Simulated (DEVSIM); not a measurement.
Structure: Mo/Ta2O5/p-In0.53Ga0.47As capacitor, at 300 K.

Layer 1 from the left is Ta2O5, thickness (nm) 4.10. Layer 2 from the left is In0.53Ga0.47As, thickness (nm) 460, Na (cm⁻³) 1.5e18.

Metal gate on the left, work function 4.6 eV. Fixed charge at the semiconductor interface 3.8e10 cm⁻² (in units of +e); no interface traps.

Constants are typed, rounded textbook-type inputs, not results; the design itself was drawn at random and stands for no fabricated device. Values at 300 K.

Ta2O5: gap (eV) 4.4, affinity (eV) 3.3, permittivity 24. In0.53Ga0.47As: gap (eV) 0.74, affinity (eV) 4.51, permittivity 13.9, Nc (cm⁻³) 2.1e17, Nv (cm⁻³) 7.7e18.

DEVSIM, 1D Poisson equation in equilibrium, Boltzmann statistics, complete ionisation; no quantum confinement or tunnelling. Metal contacts follow the ideal Schottky-Mott rule: no Fermi-level pinning, no interface dipoles.

### Question
What does the simulation give for the flat-band voltage, the minimum of the low-frequency capacitance?

### Answer
flat-band voltage -0.61 V; minimum of the low-frequency capacitance 0.454 μF/cm².
